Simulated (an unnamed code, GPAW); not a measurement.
An unnamed-code input for a self-consistent single point of TiFeH2 (Pmc2_1, 8 atoms in the cell) (DFT, PBEsol, plane waves, PAW files made with PBE):

Unnamed-code input:
```yaml
# TiFeH2
crystal:
  lattice:
    - [2.814315, 0.000000, 0.000000]
    - [0.000000, 4.748400, 0.000000]
    - [0.000000, 0.000000, 4.564576]
  atoms:
    - { symbol: Ti, position: [0.500000, 0.299820, 0.289940] }
    - { symbol: Ti, position: [0.500000, 0.700180, 0.789940] }
    - { symbol: Fe, position: [0.000000, 0.187030, 0.789680] }
    - { symbol: Fe, position: [0.000000, 0.812970, 0.289680] }
    - { symbol: H, position: [0.500000, 0.932460, 0.449520] }
    - { symbol: H, position: [0.500000, 0.067540, 0.949520] }
    - { symbol: H, position: [0.000000, 0.478560, 0.552850] }
    - { symbol: H, position: [0.000000, 0.521440, 0.052850] }
basis:
  ecutwfc: 30.9 Ry
kpoints:
  mp_grid:
    grid: [8, 5, 5]
hamiltonian:
  xc: pbesol
  pseudopotentials:
    paw: { folder: ./paw }
    kind: paw
scf:
  occupations:
    method: fermi_dirac
    width: 0.01 Ry
output:
  forces: true
  eigenvalues: true
  stress: true
```

Question: Translate this input to GPAW.

Answer: This is the input that was run; spellings and numerical settings could be chosen otherwise.

```python
from ase import Atoms
from ase.units import GPa
from gpaw import GPAW

atoms = Atoms(['Ti', 'Ti', 'Fe', 'Fe', 'H', 'H', 'H', 'H'],
              cell=[[2.814315, 0.000000, 0.000000],
                    [0.000000, 4.748400, 0.000000],
                    [0.000000, 0.000000, 4.564576]],
              scaled_positions=[[0.500000, 0.299820, 0.289940],
                                [0.500000, 0.700180, 0.789940],
                                [0.000000, 0.187030, 0.789680],
                                [0.000000, 0.812970, 0.289680],
                                [0.500000, 0.932460, 0.449520],
                                [0.500000, 0.067540, 0.949520],
                                [0.000000, 0.478560, 0.552850],
                                [0.000000, 0.521440, 0.052850]],
              pbc=True)

calc = GPAW(mode={'name': 'pw', 'ecut': 850},
            xc='PBEsol',
            kpts={'size': (8, 5, 5), 'gamma': True},
            occupations={'name': 'fermi-dirac', 'width': 0.136},
            nbands=-12,
            convergence={'density': 1e-05},
            symmetry={'symmorphic': False, 'tolerance': 0.0005},
            maxiter=150,
            txt='-')

atoms.calc = calc

energy = atoms.get_potential_energy()
print('Energy (eV):', round(energy, 6))
forces = atoms.get_forces()
print('Forces (eV/Ang):')
print(forces.round(5))
stress = atoms.get_stress()
print('Stress (GPa, Voigt):', (stress / GPa).round(4))
```

Basis settings and potentials, where a program has them, do not carry over. This input uses DFT PBEsol, plane waves, GPAW PAW datasets PBEsol (made by gpaw-setup). The width in Ry is rounded to four decimals.

The starting cell comes from a database of computed structures (which also holds hypothetical and non-ambient phases and stackings), without a prior relaxation at this level. Its lattice was rescaled by a random factor within 2.5 % of one.
